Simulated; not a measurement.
By hand: formation energy of Na3PbBr3O (R32) from the elements

Subject: the formation energy of Na3PbBr3O (R32) from the elements. Reaction: 3 Br (Cmce) + Pb (fcc) + 3 Na (bcc) + 1/2 O2 (gas) → Na3PbBr3O (R32). The sign is products less reactants. The value is per atom of the solid.

Na3PbBr3O (R32), 8 atoms in the primitive cell, to which the total energy belongs; the conventional hexagonal cell below holds three of these. This is a structure built by hand that this text hasn't matched to a measured one. Conventional cell: a = 12.410 Å, b = 12.410 Å, c = 4.904 Å, α = 90.00°, β = 90.00°, γ = 120.00°.

The program with PAW potentials; structures come from PBE+D3(BJ) relaxations, nuclei static, no net charge. The program runs with its default PAW set. Other levels take these structures. The lattices are those relaxed with PBE+D3(BJ), so at other levels the solids can be strained, which adds to the spread. The PBE runs included a D3(BJ) dispersion term, which is taken off here; the PBEsol runs had none. The runs are scalar-relativistic, without spin-orbit coupling.

Total energies of the cells in eV, at zero smearing width. They compare only within one column; the weights balance every element.

```json
[
 {"cell": "Na3PbBr3O (R32)", "atoms": "8", "weight": "+2", "PBE": "-25288.95506", "PBEsol": "-24958.80642"},
 {"cell": "Br (Cmce)", "atoms": "4", "weight": "−3/2", "PBE": "-11132.61907", "PBEsol": "-10945.87440"},
 {"cell": "Pb (fcc)", "atoms": "1", "weight": "−2", "PBE": "-11906.40558", "PBEsol": "-11754.94391"},
 {"cell": "Na (bcc)", "atoms": "1", "weight": "−6", "PBE": "-1486.41008", "PBEsol": "-1475.86577"},
 {"cell": "O2 (gas)", "atoms": "2", "weight": "−1", "PBE": "-1129.93688", "PBEsol": "-1116.56354"}
]
```

PBE: 2 × (-25288.95506) − 3/2 × (-11132.61907) − 2 × (-11906.40558) − 6 × (-1486.41008) − (-1129.93688) = -17.773 eV; dividing by 16 atoms gives -1.11 eV/atom.

PBEsol: 2 × (-24958.80642) − 3/2 × (-10945.87440) − 2 × (-11754.94391) − 6 × (-1475.86577) − (-1116.56354) = -17.155 eV; dividing by 16 atoms gives -1.07 eV/atom.

What follows from the PBE value: A formula unit of Na3PbBr3O has 8 atoms, so it forms with -1.1108 × 8 = -8.886 eV, or -857.4 kJ/mol at 96.485 kJ/mol per eV.
